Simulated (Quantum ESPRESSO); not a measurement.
**Input and output of a self-consistent single point for TcN (F-43m, 2 atoms in the cell) (Quantum ESPRESSO)**

Computed with PBEsol, GBRV 1.5 ultrasoft (PBESOL) pseudopotentials (plane waves; Quantum ESPRESSO).

The input file:

```fortran
&CONTROL
 calculation = 'scf',
 prefix = 'tcn',
 outdir = './out',
 pseudo_dir = './',
 tprnfor = .true.,
 tstress = .true.,
/
&SYSTEM
 ibrav = 0,
 celldm(1) = 6.1343887702,
 nat = 2,
 ntyp = 2,
 ecutwfc = 40,
 ecutrho = 320,
 occupations = 'smearing',
 smearing = 'gaussian',
 degauss = 0.019992,
/
&ELECTRONS
 conv_thr = 1.0d-10,
 mixing_beta = 0.7,
/
ATOMIC_SPECIES
Tc    97.9072  tc_pbesol_v1.uspp.F.UPF
N     14.0070  n_pbesol_v1.2.uspp.F.UPF
ATOMIC_POSITIONS {crystal}
Tc    0.0000000000    0.0000000000    0.0000000000
N     0.7500000000    0.7500000000    0.7500000000
K_POINTS {automatic}
8 8 8  0 0 0
CELL_PARAMETERS {alat}
   0.0000000000     0.7071067812     0.7071067812
   0.7071067812     0.0000000000     0.7071067812
   0.7071067812     0.7071067812     0.0000000000
```

Log, with long lists cut:

```
     Message from routine setup:
     using ibrav=0 with symmetry is DISCOURAGED, use correct ibrav instead
     G-vector sticks info
     --------------------
     sticks:   dense  smooth     PW     G-vecs:    dense   smooth      PW
     Sum         835     421    139                15665     5601    1067

     bravais-lattice index     =            0
     lattice parameter (alat)  =       6.1344  a.u.
     unit-cell volume          =     163.2296 (a.u.)^3
     number of atoms/cell      =            2
     number of atomic types    =            2
     number of electrons       =        20.00
     number of Kohn-Sham states=           14
     kinetic-energy cutoff     =      40.0000  Ry
     charge density cutoff     =     320.0000  Ry
     scf convergence threshold =      1.0E-10
     mixing beta               =       0.7000
     number of iterations used =            8  plain     mixing
     Exchange-correlation= SLA  PW   PSX  PSC
                           (   1   4  10   8   0   0   0)

     crystal axes: (cart. coord. in units of alat)
               a(1) = (   0.000000   0.707107   0.707107 )
               a(2) = (   0.707107   0.000000   0.707107 )
               a(3) = (   0.707107   0.707107   0.000000 )

     reciprocal axes: (cart. coord. in units 2 pi/alat)
               b(1) = ( -0.707107  0.707107  0.707107 )
               b(2) = (  0.707107 -0.707107  0.707107 )
               b(3) = (  0.707107  0.707107 -0.707107 )

     ./tc_pbesol_v1.uspp.F.UPF
     Pseudo is Ultrasoft + core correction, Zval = 15.0
     Using radial grid of  965 points,  6 beta functions with:
     Q(r) pseudized with  8 coefficients,  rinner =    1.300   1.300   1.300
                                                       1.300   1.300

     ./n_pbesol_v1.2.uspp.F.UPF
     Pseudo is Ultrasoft + core correction, Zval =  5.0
     Using radial grid of  729 points,  4 beta functions with:
     Q(r) pseudized with  8 coefficients,  rinner =    0.900   0.900   0.900

     atomic species   valence    mass     pseudopotential
     Tc               15.00    97.90720     Tc( 1.00)
     N                 5.00    14.00700     N ( 1.00)

     24 Sym. Ops. (no inversion) found

   Cartesian axes

     site n.     atom                  positions (alat units)
         1        Tc     tau(   1) = (   0.0000000   0.0000000   0.0000000  )
         2        N      tau(   2) = (   1.0606602   1.0606602   1.0606602  )

     number of k points=    29  Gaussian smearing, width (Ry)=  0.0200
                       cart. coord. in units 2pi/alat
        k(    1) = (   0.0000000   0.0000000   0.0000000), wk =   0.0039062
        k(    2) = (   0.0883883   0.0883883  -0.0883883), wk =   0.0312500
        k(    3) = (   0.1767767   0.1767767  -0.1767767), wk =   0.0312500
   [... 26 lines left out ...]

     Dense  grid:    15665 G-vectors     FFT dimensions: (  36,  36,  36)

     Smooth grid:     5601 G-vectors     FFT dimensions: (  25,  25,  25)

     Initial potential from superposition of free atoms

     starting charge      19.0000, renormalised to      20.0000

     negative rho (up, down):  1.288E-01 0.000E+00

     Self-consistent Calculation

     iteration #  1     ecut=    40.00 Ry     beta= 0.70
     Davidson diagonalization with overlap
     ethr =  1.00E-02,  avg # of iterations =  2.4

     negative rho (up, down):  1.333E-01 0.000E+00

     total energy              =    -193.17871798 Ry
     estimated scf accuracy    <       1.90903260 Ry

     iteration #  2     ecut=    40.00 Ry     beta= 0.70
     Davidson diagonalization with overlap
     ethr =  9.55E-03,  avg # of iterations =  2.4

     negative rho (up, down):  1.278E-01 0.000E+00

     total energy              =    -192.97554031 Ry
     estimated scf accuracy    <       7.88667647 Ry

     iteration #  3     ecut=    40.00 Ry     beta= 0.70
     Davidson diagonalization with overlap
     ethr =  9.55E-03,  avg # of iterations =  2.0

     negative rho (up, down):  1.280E-01 0.000E+00

     total energy              =    -194.27596577 Ry
     estimated scf accuracy    <       0.02663389 Ry

   [... 6 blocks of this kind left out ...]

     iteration # 10     ecut=    40.00 Ry     beta= 0.70
     Davidson diagonalization with overlap
     ethr =  3.43E-10,  avg # of iterations =  1.8

     negative rho (up, down):  1.292E-01 0.000E+00

     total energy              =    -194.27756193 Ry
     estimated scf accuracy    <          1.0E-09 Ry

     iteration # 11     ecut=    40.00 Ry     beta= 0.70
     Davidson diagonalization with overlap
     ethr =  5.10E-12,  avg # of iterations =  3.3

     negative rho (up, down):  1.292E-01 0.000E+00

     End of self-consistent calculation

          k = 0.0000 0.0000 0.0000 (   725 PWs)   bands (ev):

   -50.8551 -22.8632 -22.8632 -22.8632  -0.3164   9.4969   9.4969   9.4969
    15.4457  15.4457  17.2074  21.2637  21.2637  21.2637

          k = 0.0884 0.0884-0.0884 (   697 PWs)   bands (ev):

   -50.8509 -22.9100 -22.8697 -22.8697  -0.1569   9.3644   9.6222   9.6222
    15.3438  15.3438  17.8628  20.8434  21.2580  21.2580

   [... 27 blocks of this kind left out ...]

     the Fermi energy is    16.3399 ev

!    total energy              =    -194.27756193 Ry
     estimated scf accuracy    <          4.3E-11 Ry
     smearing contrib. (-TS)   =      -0.00398681 Ry
     internal energy E=F+TS    =    -194.27357512 Ry

     The total energy is F=E-TS. E is the sum of the following terms:
     one-electron contribution =     -44.96022329 Ry
     hartree contribution      =      33.81779910 Ry
     xc contribution           =     -37.14188391 Ry
     ewald contribution        =    -145.98926703 Ry

     convergence has been achieved in  11 iterations

     negative rho (up, down):  1.292E-01 0.000E+00

     Forces acting on atoms (cartesian axes, Ry/au):

     atom    1 type  1   force =    -0.00000000    0.00000000    0.00000000
     atom    2 type  2   force =    -0.00000000    0.00000000    0.00000000

     Total force =     0.000000     Total SCF correction =     0.000000

     negative rho (up, down):  1.292E-01 0.000E+00
          total   stress  (Ry/bohr**3)                   (kbar)     P=     -111.88
  -0.00076053  -0.00000000   0.00000000         -111.88       -0.00        0.00
  -0.00000000  -0.00076053   0.00000000           -0.00     -111.88        0.00
   0.00000000   0.00000000  -0.00076053            0.00        0.00     -111.88

   JOB DONE.
```

The run converged in 11 iterations.

The starting cell comes from a database of computed structures (which also holds hypothetical and non-ambient phases and stackings), without a prior relaxation at this level. Spin polarisation is off. With a pressure of about -11 GPa the cell is away from its equilibrium volume at this level.
